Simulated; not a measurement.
```xyz
16
Lattice="0.0000 4.0861 4.0861 4.0861 0.0000 4.0861 4.0861 4.0861 0.0000" Properties=species:S:1:pos:R:3 pbc="T T T"
Al     0.0000     0.0000     0.0000
Al     2.0431     2.0431     0.0000
V      2.0431     0.0000     2.0431
Al     4.0861     2.0431     2.0431
Al     0.0000     2.0431     2.0431
Al     2.0431     4.0861     2.0431
Al     2.0431     2.0431     4.0861
Al     4.0861     4.0861     4.0861
N      2.0431     2.0753     2.0431
N      4.0539     4.0861     2.0431
N      4.0861     2.0431     4.0861
N      6.1292     4.0861     4.1184
N      2.0431     4.0861     4.0539
N      4.0861     6.1292     4.0861
N      4.1184     4.0861     6.1292
N      6.1292     6.0970     6.1292
```

The mixing enthalpy is taken against the end members in the rock salt type (which need not be the stable form of AlN), relaxed in the same cell and mesh, with VN held in the symmetric form, which may not be a minimum.

Computed with PBE (plane waves to 420 eV, PAW). No spin–orbit coupling; the runs are not spin-polarised. Its k-point mesh 5×5×5, Fermi–Dirac width 0.05 eV.

Problem. Give the composition and order of this alloy cell, and its volume, bond lengths and mixing enthalpy.

Solution. A 16-atom cell of (Al,V)N started in the rock salt structure, site fractions Al 0.875, V 0.125, short-range order -0.14 in the first shell of the mixed sites (0 is random, a negative value favours unlike neighbours), space group Fm-3m at the end, an ordered arrangement that its symmetry holds.
- volume per atom = 8.53 Å³
- Al–N bonds = 2.039 Å on average, from 2.011 to 2.043 (42)
- N–V bonds = 2.075 Å on average, from 2.075 to 2.075 (6)
- mixing enthalpy per site of the mixed sublattice = 198 meV
- departure of the mean lattice parameter from Vegard's line = +0.3 %
